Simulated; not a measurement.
A run: Pt with a change (biaxial strain +0.50 %, plane normal [001], relaxed out of plane); r2SCAN/PAW, without spin-orbit coupling.

Input:

Input:
```yaml
crystal:
  lattice:
    - [2.8011881677, 0, 0]
    - [0, 2.8011881677, 0]
    - [1.4005940839, -1.4005940839, 1.9659575134]
  atoms:
    - { symbol: Pt, position: [0, 0, 0] }
basis: { ecutwfc: 500, ecutrho_ratio: 4, xc_grid: 4, fft_grid_basis: typed }
kpoints: { mp_grid: { grid: [29, 29, 29] } }
hamiltonian:
  xc: r2scan
  dispersion: none
  pseudopotentials: { kind: paw }
scf: { occupations: { method: fermi_dirac, width: 0.1 } }
relax: { f_tol: 0.005, max_steps: 50, cell: { stress_tol: 0.01, fix: [a, b, gamma] } }
output: { forces: true, stress: true }
checkpoint: { write: state.ck, write_every: 1000 }
```

Output (explanatory and most iteration lines left out):

```
Relaxation: its limit of steps is 50 (relax.max_steps)
Pseudopotential: Pt, paw, valence charge 18
Crystal: 1 atoms, lattice volume = 15.426 Å³
Basis set: ecut = 500 eV, 395 PW (Γ), exchange–correlation on 96×96×96 points (64 copies of the dense FFT grid, shifted against one another)
Bands: 13, of which v1, the nominal top of the filled ones, is band 9 counted from 1 (8 counted from 0)
Symmetry: 16 space group operations
Space group: I4/mmm (ITA 139), of the structure as read, at distance tolerance 2.5e-5 Å
k-points: 1800 of 24389
Functional: x = r2scan, c = r2scan; τ floored in thin density (d = 2e-4 eV/Å³)
SCF iter   1: F=—  HF=-12536.810408 eV  |F-HF|=—  |Δ(HF+E_count)|=         —  Δρ=1.37e-2  dr2=2.25e-2  dr2_τ=1.07e-2  ethr=1.77e-3  ⟨swp⟩=5.0  Hψ=127743  notcnv=0
SCF iter   2: F=—  HF=-12536.814399 eV  |F-HF|=—  |Δ(HF+E_count)|=   3.99e-3  Δρ=6.38e-3  dr2=4.11e-3  dr2_τ=6.65e-4  ethr=1.25e-4  ⟨swp⟩=1.9  Hψ=41118  notcnv=0
SCF 1 converged in 6 iterations: F = -12536.814875 eV  dr2 = 3.72e-8
relax step   1: F+E_penalty+E_count = -12536.81487468 eV  Δ(F+E_penalty+E_count) = +0.000e0 eV  max|allowed force component| = 0.000e0 eV/Å  Δτ_max = 0.0000 Å  P = -1.970 GPa  Ω = 15.426 Å³  fix = [a, b, gamma]  reactions: a -2.190, b -2.190 GPa  (6 SCF iters, dr2 threshold 1.00e-7 eV, accepted)
[... steps on the carried basis left out ...]
relax step   4: F+E_penalty+E_count = -12536.81525655 eV  Δ(F+E_penalty+E_count) = -4.239e-7 eV  max|allowed force component| = 0.000e0 eV/Å  Δτ_max = 0.0000 Å  P = -0.720 GPa  Ω = 15.353 Å³  energy of the carried Pulay correction = +3.291e-5 eV  fix = [a, b, gamma]  reactions: a -1.080, b -1.080 GPa  (3 SCF iters, dr2 threshold 7.60e-10 eV, accepted)
Crystal: 1 atoms, lattice volume = 15.353 Å³
SCF iter   1: F=—  HF=-12536.815224 eV  |F-HF|=—  |Δ(HF+E_count)|=         —  Δρ=1.57e-5  dr2=4.67e-9  dr2_τ=5.56e-8  ethr=2.43e-9  ⟨swp⟩=3.4  Hψ=200748  notcnv=0
SCF iter   2: F=—  HF=-12536.815224 eV  |F-HF|=—  |Δ(HF+E_count)|=   5.31e-9  Δρ=7.47e-6  dr2=1.00e-9  dr2_τ=1.48e-9  ethr=2.59e-11  ⟨swp⟩=2.4  Hψ=35275  notcnv=0
SCF 5 converged in 4 iterations: F = -12536.815224 eV  dr2 = 1.47e-13
SCF converged after 4 iterations
Free energy (F): -12536.815224 eV
Internal energy: -12536.761836 eV  (E = F + TS)
E sigma→0 (E₀):  -12536.788530 eV
Entropy (-TS):   -0.053388 eV (-53.388 meV/atom)
Fermi energy:    22.584652 eV
--- Forces (eV/Å), atoms counted from 1 ---
  atom   1  Pt    -0.00000000    -0.00000000    -0.00000000
--- Stress (GPa, compression-positive) ---
       -1.080783      -0.000000       0.000000
       -0.000000      -1.080783      -0.000000
        0.000000      -0.000000      -0.003694
  P = ⅓ Tr σ = -0.7218 GPa (-7.218 kbar)
--- Relaxed structure (4 steps of the walk, 4 accepted, 1 SCFs on fresh bases) ---
  cell:  # Å, volume = 15.3535 Å³
    - [2.8011881677, 2.2649768835229904e-22, -3.562119854471846e-11]
    - [2.2649767610068603e-22, 2.8011881677, 3.562119758127325e-11]
    - [1.400594083874882, -1.400594083874882, 1.956692362996594]
  atoms:
    - { symbol: Pt, position: [0.0, 0.0, 0.0] }
```

No phonon test of stability was made. All final runs are without spin polarisation. The cell was made from Pt in the fcc (Cu type) structure (space group Fm-3m, No. 225) by this change: biaxial strain +0.50 %, plane normal [001], relaxed out of plane.
